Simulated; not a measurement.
Base system: WC (space group P-6m2, No. 187; a = 2.9226 Å, c = 2.8464 Å; relaxed with 0.1 eV smearing). Axes: x lies along a and z along c of the hexagonal cell.

All numbers come from plane-wave PAW DFT at the PBE level (unnamed code 420 eV), without spin-orbit coupling, earlier PAW set.

Strains are applied to the cell and any free atomic positions relax; under stress the whole cell relaxes.

One change was made to it. Results:

The energy hardly moves; the shortest interatomic distance stays 2.207 Å.

Problem. Which change produced these results?
A) isotropic strain +5.47 %
B) isotropic strain +2.58 %
C) uniaxial stress, 0.5 GPa compression along x

Solution. C, uniaxial stress, 0.5 GPa compression along x. For comparison, the energy relative to the base in the other runs: isotropic strain +5.47 % gives +0.287 eV/atom; isotropic strain +2.58 % gives +70 meV/atom.

Stability under load was not tested beyond the relaxation. The final runs are not spin-polarised.
